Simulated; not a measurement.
Consider the following.

```
K
1.0
    0.00000     3.17824     3.17824
    3.17824     0.00000     3.17824
    3.17824     3.17824     0.00000
K
1
Direct
  0.00000   0.00000   0.00000
```

The numbers are results of LDA, DFPT electron-phonon coupling, linearised Boltzmann equation (plane waves, PAW, scalar-relativistic), not measurements. Condition of this run: functional LDA. Cell: relaxed with this functional, without spin-orbit coupling.

Q: Predict the intrinsic resistivity at 250 K.

A: 4.4 μΩ·cm.

Q: And the electrons' mean free path at that temperature?

A: 47 nm, weighted by the current that each state carries. Wires not much wider than this gain resistivity from their walls.

A metal at this level (no band gap). Only scattering by harmonic phonons is included (no impurities, grain boundaries, electron-electron scattering or thermal expansion). Spin-orbit coupling is left out. The run warned that the eigensolver left some states short of its tolerance. Halving the electron mesh (24x24x24) moves the resistivity by up to 5 % at 250 K, the mean free path by up to 4 %. Smearing 0.20 eV; phonons on a 4x4x4 q mesh, which this run doesn't test.

K (Fm-3m) is not the form stable at room temperature and pressure; it is a metastable, high-pressure, high- or low-temperature or hypothetical form.
